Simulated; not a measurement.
Consider TiS$_{2}$ in the CdI2 type structure (space group P-3m1, No. 164; a = 3.298 Å, c = 5.340 Å as relaxed at the level below, which makes both clearly shorter than measured; layered, stacked along the Cartesian z axis).

The other end (x = 1) is TiRu₂ (space group P-3m1, No. 164; a hypothetical phase, not in the database extracts checked): 13.80 Å³/atom, gap zero; this end may not be an ambient phase.

Calculations: PBEsol-D3(BJ)/PAW, spin-orbit coupling left out.

Base values:

The shortest interatomic distance is 2.384 Å and the band gap comes out as zero.

Modification: a fraction x = 0.5 of the S sites is given to Ru, ordered in a cell of 6 atoms (starting symmetry C2/m) and fully relaxed.

Starting cell:

```
CELL_PARAMETERS angstrom
     -3.19787     0.00000     0.00000
      0.00000    -5.53887     0.00000
      1.59893     2.76944     5.17794
ATOMIC_POSITIONS crystal
  Ti 0.00000 0.00000 0.00000
  Ti 0.50000 0.50000 0.00000
  S  0.13438 0.80104 0.26875
  Ru 0.63438 0.30104 0.26875
  Ru 0.86562 0.19896 0.73125
  S  0.36562 0.69896 0.73125
```

What does the calculation give for the mixing energy after the change?

The mixing energy amounts to +0.18 eV/atom (to 0.01 eV only: unlike meshes or grids) (against an end that may be hypothetical).

Estimate the effect on the deviation of the volume from the linear.

The deviation of the volume from the linear (Vegard-type) interpolation is -2.9 %.

Predict the new shortest interatomic distance.

The shortest interatomic distance drops by 0.1498 Å to 2.235 Å.

What does the calculation give for the band gap after the change?

The band gap remains zero.

These are small ordered cells, not random alloys; other orderings at the same x differ. Whether these cells are dynamically stable was not tested. The final runs are not spin-polarised. TiRu2 changed shape markedly on relaxing and may have left the parent's structure type. The mixed cell also rearranged strongly: the six equal Ti–S distances of TiS2 give way to strongly unequal ones, with one Ru at 2.235 Å and two S at 2.454 Å closest to each Ti and further S and Ru atoms beyond them, so the changes above include a change of structure, not only of composition. The program warned that a D3 coordination switch lies within reach, so dispersion energies are less smooth here. A zero or small gap of TiS2 can be the functional's error rather than a property of the material.
